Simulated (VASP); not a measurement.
Li2S: energy against strain

Li2S (antifluorite, Fm-3m, 15.511 Å³/atom and stress up to 0.21 GPa in the relaxed cell, cube axes along x, y and z) under a strain ε along a cube axis (axis z), the other axes held. PBE in VASP (plane waves, PAW), 600 eV, 10×10×10 Γ-centred mesh, Gaussian smearing 0.05 eV; ions are relaxed, or left where forces stay under 0.02 eV/Å, within the symmetry of each cell.

Here s stands for strain and y for E less E0.

| strain (%) | E less E0 (meV/atom) |
|---|---|
| -3.00 | ? |
| -1.50 | 0.83 |
| -1.00 | 0.35 |
| -0.50 | 0.07 |
| 0.00 | 0.00 |
| 0.50 | 0.14 |
| 1.00 | 0.48 |
| 1.50 | 1.01 |

Question: Fit y against s with a parabola, and predict the withheld value at s = -3.00.

Answer: Least squares gives y = 0.003 + 0.0621·s + 0.4081·s². Residuals (row less fit): 0.002, 0.001, -0.004, -0.003, 0.004, 0.007, -0.004; standard error 0.005 (degrees of freedom: 4). Twice the quadratic coefficient over the volume, 2 × 0.4081 meV × 10⁴ × 0.1602 / 15.511 Å³, is the elastic constant C11 = 84.3 ± 0.5 GPa (± standard error of the fit, which holds the terms cut off). At the withheld row, y = 0.003 + 0.0621 × (-3.0) + 0.4081 × (-3.0)² = 3.490 meV/atom. The calculation gives 3.56 meV/atom, 0.070 meV/atom above the prediction (2.0 % of the range of y in the table). The row lies outside the fitted rows, so this is an extrapolation. The scatter of the fitted rows lies at the last printed digit.

A polynomial of degree 3 through the 12 other runs of the series gives 3.56 there, so most of the miss is curvature that the fit leaves out. Rows are the converged runs of the series near zero and its far end, less any whose ions stayed unrelaxed beside relaxed ones; series whose fitted rows scatter by over a few per cent of the range, as at a crossing or softening among them, aren't shown in this form. Most that stay on the fit to the last digits aren't either.
